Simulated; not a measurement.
GaAs, response to strain

The reference is GaAs in the zinc blende structure (space group F-43m, No. 216).

```yaml
crystal:
  lattice:
    - [0.00000, 2.83335, 2.83335]
    - [2.83335, 0.00000, 2.83335]
    - [2.83335, 2.83335, 0.00000]
  atoms:
    - { symbol: Ga, position: [0.00000, 0.00000, 0.00000] }
    - { symbol: As, position: [0.25000, 0.25000, 0.25000] }
```

Strains are applied to the cell and any free atomic positions relax.

Computed with r2SCAN, PAW, 500 eV (no spin-orbit coupling).

Candidates:
(a) isotropic strain −0.50 %
(b) isotropic strain −1.00 %
(c) isotropic strain −2.50 %
(d) isotropic strain −3.00 %
(e) isotropic strain −2.00 %

Notes on the quantities. energy relative to the base: free energy F.

Q: Order them by energy relative to the base, highest first.

A: (d) isotropic strain −3.00 % (+46 meV/atom), (c) isotropic strain −2.50 % (+32 meV/atom), (e) isotropic strain −2.00 % (+20 meV/atom), (b) isotropic strain −1.00 % (+4.8 meV/atom), (a) isotropic strain −0.50 % (+1.2 meV/atom)

No phonon test of stability was made.
